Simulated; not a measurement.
**Pressure series in MnGaGe**

Start from MnGaGe (space group P4/nmm, No. 129; ferromagnetic; a cell from a computed database, its experimental status unchecked).

Space group P4/nmm, origin choice 1 (No. 129); a = b = 3.8801 Å, c = 5.7459 Å, α = β = γ = 90.00°

```csv
atom,site,symmetry,x,y,z
Mn,2a,-4m2,0.0000,0.0000,0.0000
Ga,2c,4mm,0.5000,0.0000,0.2928
Ge,2c,4mm,0.0000,0.5000,0.2758
```

Cell and atoms are relaxed at each pressure.

Method: PBEsol, scalar-relativistic without spin-orbit coupling.

```tsv
pressure (GPa)	volume per atom (Å³/atom)
-2	14.655
-1	14.533
0	14.418
0.7	14.342
1.5	?
3	14.108
5	13.924
7.5	13.713
10	13.519
```

Q: Fit the third-order Birch–Murnaghan form P(V) = (3B₀/2)[(V₀/V)^(7/3) − (V₀/V)^(5/3)]·[1 + (3/4)(B₀′ − 4)((V₀/V)^(2/3) − 1)] (squares taken in P) to the rows shown and predict the withheld row.

A: Least squares on the printed values gives V₀ = 14.419 Å³/atom, B₀ = 130 GPa, B₀′ = 5.6; this predicts 14.258 Å³/atom, and the run gives 14.258 Å³/atom, in agreement.

The magnetic state is the one reached from the starting moments; the real material's order can differ, and small cells can't hold many antiferromagnetic ones. Load acts through the strain it causes; cell and atoms are relaxed under it. No phonon test of stability was made. No other phases were tried under pressure.
